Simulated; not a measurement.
Start of a relaxation of fcc Al (1 1 1) on wurtzite GaN (0 0 1), 1 Te added to 3 surface sites at each interface (film strained to the substrate, faces as cut), prepared with a machine-learned potential:

```
CELL_PARAMETERS angstrom
      5.57456     0.00000     0.00218
     -2.78728     4.82771     0.00468
      0.94099    -1.84101    30.31885
ATOMIC_POSITIONS crystal
  Ga 0.96248 0.25144 0.04028
  Ga 0.39239 0.11318 0.04041
  Ga 0.65193 0.68305 0.04041
  Ga 0.33536 0.38368 0.12988
  Ga 0.66790 0.04833 0.12989
  Ga 0.00363 0.71518 0.12845
  N  0.00048 0.37104 0.10954
  N  0.33782 0.04551 0.10959
  N  0.66855 0.70827 0.10951
  N  0.33697 0.40717 0.19442
  N  0.66990 0.07297 0.19443
  N  0.00393 0.73977 0.19358
  Ga 0.00366 0.41552 0.21542
  Ga 0.33603 0.08029 0.21544
  Ga 0.67191 0.74796 0.21549
  Ga 0.33849 0.44663 0.30134
  Ga 0.67188 0.11349 0.30135
  Ga 0.00512 0.77996 0.30145
  N  0.00480 0.43893 0.27981
  N  0.33778 0.10495 0.27983
  N  0.67187 0.77201 0.27985
  N  0.33979 0.47017 0.36584
  N  0.67313 0.13783 0.36583
  N  0.00558 0.80355 0.36590
  Ga 0.00746 0.47878 0.38722
  Ga 0.33942 0.14423 0.38722
  Ga 0.67264 0.81229 0.38718
  Ga 0.34570 0.51075 0.47313
  Ga 0.67399 0.18082 0.47316
  Ga 0.00373 0.83917 0.47312
  N  0.01112 0.50409 0.45161
  N  0.33910 0.16527 0.45162
  N  0.67206 0.83723 0.45159
  N  0.35209 0.49137 0.53684
  N  0.71914 0.25380 0.53685
  N  0.95710 0.85874 0.53686
  Al 0.99699 0.72780 0.65583
  Al 0.45804 0.66947 0.65580
  Al 0.00929 0.20711 0.55255
  Al 0.52025 0.19368 0.65621
  Al 0.32067 0.38329 0.73109
  Al 0.83645 0.40134 0.73207
  Al 0.32384 0.89231 0.73462
  Al 0.81935 0.90081 0.72942
  Al 0.66144 0.09255 0.81081
  Al 0.15252 0.08953 0.81023
  Al 0.65877 0.59330 0.80760
  Al 0.15925 0.59249 0.81491
  Al 0.98578 0.79297 0.89028
  Al 0.49913 0.79512 0.89144
  Al 0.98688 0.28194 0.89249
  Al 0.49069 0.29145 0.88417
  Te 0.67652 0.54745 0.57146
  Te 0.15484 0.65891 0.96766
```

Computed with PBE (plane waves to 420 eV, PAW). Scalar-relativistic, without spin–orbit coupling; the runs are not spin-polarised. Its k-point mesh 6×6×1, Fermi–Dirac width 0.05 eV.

Held fixed: cell quantities a, b, gamma; free forces relaxed under 0.04 eV/Å.

What does it relax into, and how much energy is released?

The energy falls by 1.495 eV, and the end has space group P1.

```
CELL_PARAMETERS angstrom
      5.57455     0.00020     0.01094
     -2.78700     4.82238    -0.23021
      0.98873    -3.28602    29.81051
ATOMIC_POSITIONS crystal
  Ga 0.93177 0.17695 0.03690
  Ga 0.37294 0.05963 0.03660
  Ga 0.63340 0.61574 0.03447
  Ga 0.33452 0.37407 0.12566
  Ga 0.66661 0.03870 0.12568
  Ga 0.00186 0.70394 0.12303
  N  0.99433 0.34766 0.10254
  N  0.33065 0.02025 0.10246
  N  0.65942 0.68437 0.10291
  N  0.35523 0.43770 0.19173
  N  0.68846 0.10428 0.19174
  N  0.02213 0.76961 0.19028
  Ga 0.02844 0.46023 0.21342
  Ga 0.36025 0.12392 0.21343
  Ga 0.69686 0.79197 0.21333
  Ga 0.38862 0.54505 0.30190
  Ga 0.72198 0.21188 0.30190
  Ga 0.05504 0.87861 0.30214
  N  0.04864 0.52417 0.27978
  N  0.38136 0.18970 0.27979
  N  0.71575 0.85692 0.27973
  N  0.40871 0.60963 0.36829
  N  0.74230 0.27728 0.36829
  N  0.07463 0.94335 0.36844
  Ga 0.08274 0.63216 0.39056
  Ga 0.41504 0.29760 0.39055
  Ga 0.74775 0.96527 0.39056
  Ga 0.44393 0.72047 0.47925
  Ga 0.77283 0.38468 0.47922
  Ga 0.10870 0.04950 0.47919
  N  0.10360 0.69714 0.45695
  N  0.43411 0.36156 0.45694
  N  0.76781 0.03099 0.45695
  N  0.45896 0.74659 0.54495
  N  0.83112 0.48217 0.54488
  N  0.09558 0.11872 0.54490
  Al 0.82675 0.37901 0.65062
  Al 0.32813 0.37825 0.65047
  Al 0.13380 0.46661 0.56294
  Al 0.32846 0.88029 0.65129
  Al 0.18184 0.12207 0.72906
  Al 0.68795 0.12068 0.72909
  Al 0.18472 0.62011 0.72956
  Al 0.68656 0.62342 0.72785
  Al 0.54049 0.85867 0.80820
  Al 0.03839 0.85836 0.80812
  Al 0.54156 0.36259 0.80707
  Al 0.04250 0.36546 0.81129
  Al 0.89236 0.60482 0.89129
  Al 0.40308 0.60483 0.89163
  Al 0.89377 0.09683 0.88996
  Al 0.39517 0.09710 0.88576
  Te 0.80398 0.81086 0.57433
  Te 0.11008 0.55654 0.97513
```
